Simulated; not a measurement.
A constructed model of the (111) surface of silicon, (√3x√3)R30° Ge adatom at H3 (bottom of the slab: 3 F on 3 bottom sites)

All values below come from PBE (plane waves to 420 eV, PAW).

Set-up: 28 atoms, 12.9 Å thick at the start with caps and adatoms (thin: gaps and levels are the slab's own); mesh 5x5x1; 0.025 eV smearing; dipole correction on; 6 atoms held, the rest relaxed; symmetry of the start imposed; spin-polarised, ending with about 0.4 μB a cell, a value that depends on the mesh; orders that need a larger cell were not tried, no spin-orbit, no U. The slab shows no gap over 0.04 eV on its mesh. In PBE it lies 0.20 eV a 1x1 cell over the lowest computed structure of the same composition ((√3x√3)R30° Ge adatom at T4).

```json
{
  "work_function_of_the_top_face": "4.31 eV",
  "energy_released_by_relaxation": "0.59 eV",
  "cost": "very roughly 18 core-minutes"
}
```
